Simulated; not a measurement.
Starting geometry of a relaxation of a model of amorphous C$_{60}$B$_{6}$, as a machine-learned potential (CHGNet) left it. It is a model cell: composition and starting density were chosen by hand, and all elements were melted together.

```
CELL_PARAMETERS angstrom
      8.14497     0.00000     0.00000
      0.00000     8.14497     0.00000
      0.00000     0.00000     8.14497
ATOMIC_POSITIONS crystal
  C  0.83370 0.26229 0.72030
  C  0.77727 0.55321 0.63708
  C  0.24712 0.69326 0.90433
  C  0.24203 0.79850 0.54858
  C  0.08171 0.53676 0.25468
  C  0.74235 0.91250 0.33683
  C  0.35038 0.77196 0.01315
  C  0.78166 0.42574 0.75654
  C  0.57989 0.84774 0.41662
  C  0.60964 0.91154 0.86125
  C  0.40960 0.39391 0.37494
  C  0.31901 0.39688 0.94689
  C  0.89076 0.51352 0.17983
  C  0.29913 0.33896 0.62628
  C  0.89916 0.23370 0.55856
  C  0.28116 0.50628 0.67361
  C  0.60405 0.81758 0.59679
  C  0.89176 0.82653 0.31946
  C  0.27277 0.92323 0.40882
  C  0.24607 0.08683 0.00012
  C  0.97128 0.83438 0.89971
  C  0.29706 0.30106 0.45876
  C  0.04470 0.00265 0.67682
  C  0.16844 0.24521 0.35616
  C  0.83372 0.15837 0.17453
  C  0.60410 0.02125 0.00408
  C  0.75228 0.45312 0.92590
  C  0.53300 0.11192 0.28593
  C  0.32538 0.93893 0.09026
  C  0.84076 0.14300 0.84664
  C  0.38100 0.57483 0.39481
  C  0.14238 0.85656 0.67553
  C  0.84457 0.73285 0.95641
  C  0.27757 0.52894 0.84484
  C  0.29623 0.62966 0.54538
  C  0.98858 0.06134 0.14751
  C  0.31696 0.22648 0.89494
  C  0.70152 0.70417 0.68677
  C  0.07764 0.08369 0.99829
  C  0.45124 0.00319 0.42645
  C  0.67317 0.32283 0.00913
  C  0.89596 0.33583 0.24829
  C  0.96906 0.01890 0.84431
  C  0.07747 0.35535 0.26954
  C  0.84228 0.56833 0.01889
  C  0.57115 0.36952 0.13206
  C  0.21415 0.85919 0.23891
  C  0.50333 0.29827 0.26811
  C  0.01070 0.10018 0.54403
  C  0.73769 0.15679 0.99677
  C  0.11718 0.77587 0.82586
  C  0.49311 0.01506 0.12666
  C  0.83250 0.51520 0.47654
  C  0.71641 0.07301 0.28681
  C  0.03344 0.92361 0.25363
  C  0.54475 0.93879 0.70422
  C  0.71025 0.76760 0.84937
  C  0.41850 0.66485 0.13387
  C  0.34496 0.20798 0.72588
  C  0.85733 0.35275 0.43232
  B  0.49040 0.70586 0.30901
  B  0.11382 0.05996 0.38080
  B  0.43324 0.06845 0.62124
  B  0.42565 0.48330 0.08591
  B  0.24502 0.65340 0.24510
  B  0.90812 0.63521 0.33592
```

Method: PBE, scalar-relativistic without spin-orbit coupling (plane waves to 420 eV, PAW). Sampling: one k-point at (1/4, 1/4, 1/4); Fermi-Dirac width 0.05 eV; no spin polarisation. The cell is held.

Bonds are counted up to C-C 1.80 Å, C-B 1.90 Å, B-B 2.02 Å.

What does the relaxation do?

The energy falls by 100 meV/atom in 38 steps, and the largest force component goes from 3.09 to 0.017 eV/Å. Self-consistency was reached. A later point on a denser mesh shows stress components of up to 7.5 GPa. Mean coordination at one set of cut-offs (metal atoms count anions alone where O, N, F or Cl are present): C 3.25 to 3.22, B 3.50 to 3.17. A later run seeded with moments lost them.

How do the atoms move (Å, apart from the cell's own change and a common shift)?


| atom | dx | dy | dz |
|---|---|---|---|
| C39 | 0.37 | 0.77 | 0.92 |
| B65 | -0.16 | 0.11 | -0.86 |
| C5 | 0.23 | -0.19 | -0.64 |
| C43 | -0.47 | -0.31 | -0.35 |
| C10 | -0.51 | -0.32 | 0.21 |
| C44 | 0.26 | -0.19 | -0.43 |
| C25 | 0.16 | 0.06 | 0.47 |
| C7 | 0.35 | 0.25 | -0.21 |
| C50 | -0.30 | -0.13 | -0.33 |
| C36 | 0.07 | 0.10 | 0.34 |
| C23 | -0.27 | -0.21 | -0.13 |
| C30 | -0.20 | -0.18 | -0.17 |
| C56 | -0.25 | -0.19 | 0.05 |
| C20 | 0.04 | 0.25 | 0.15 |
| C60 | 0.26 | 0.10 | 0.10 |
| C31 | 0.24 | 0.03 | 0.12 |
| C55 | -0.11 | -0.13 | -0.21 |
| C13 | 0.26 | 0.03 | 0.05 |
| C57 | -0.20 | -0.13 | 0.09 |
| C42 | 0.19 | 0.03 | 0.14 |
| B62 | 0.10 | 0.09 | 0.20 |
| C47 | -0.11 | -0.04 | -0.21 |
| B64 | 0.18 | 0.09 | -0.10 |
| B66 | -0.22 | 0.01 | 0.02 |
| C41 | 0.09 | -0.17 | 0.04 |
| C58 | 0.15 | 0.11 | -0.06 |
| B63 | -0.10 | -0.14 | 0.06 |
| C27 | 0.09 | -0.13 | 0.07 |
| C24 | 0.17 | 0.00 | 0.05 |
| C11 | 0.07 | 0.16 | 0.01 |
| C3 | -0.01 | 0.04 | 0.16 |
| C52 | -0.08 | 0.12 | 0.05 |
| C19 | -0.11 | -0.04 | -0.10 |
| C22 | 0.03 | 0.14 | 0.00 |
| C49 | -0.10 | -0.09 | -0.04 |
| C26 | -0.13 | -0.04 | -0.03 |
| C32 | -0.10 | -0.10 | -0.03 |
| C12 | 0.09 | 0.09 | 0.01 |
| C4 | -0.08 | -0.06 | -0.08 |
| C21 | -0.12 | -0.01 | -0.03 |
| C29 | -0.06 | 0.09 | -0.04 |
| C34 | 0.08 | 0.08 | -0.02 |
| C38 | -0.05 | -0.04 | 0.09 |
| C37 | 0.05 | 0.08 | 0.05 |
| C2 | 0.05 | 0.01 | 0.09 |
| C54 | 0.02 | 0.04 | 0.09 |
| C14 | 0.10 | -0.01 | 0.04 |
| C53 | 0.03 | 0.07 | 0.06 |
| C33 | -0.06 | -0.08 | 0.00 |
| C51 | 0.00 | 0.07 | 0.06 |
| C18 | -0.04 | -0.03 | -0.08 |
| C45 | -0.05 | -0.04 | 0.07 |
| C48 | 0.07 | 0.03 | 0.05 |
| C17 | -0.06 | -0.03 | 0.05 |
| C8 | 0.06 | -0.03 | 0.04 |
| C28 | -0.01 | 0.03 | 0.07 |
| C59 | -0.02 | -0.06 | 0.02 |
| C6 | -0.02 | 0.01 | 0.05 |
| B61 | 0.03 | 0.05 | -0.02 |
| C15 | 0.05 | 0.02 | 0.02 |
| C40 | -0.04 | -0.03 | 0.02 |
| C35 | 0.04 | 0.01 | -0.03 |
| C9 | 0.00 | 0.03 | 0.04 |
| C16 | 0.04 | 0.02 | -0.01 |
| C1 | 0.01 | -0.02 | -0.04 |
| C46 | 0.02 | -0.03 | 0.00 |
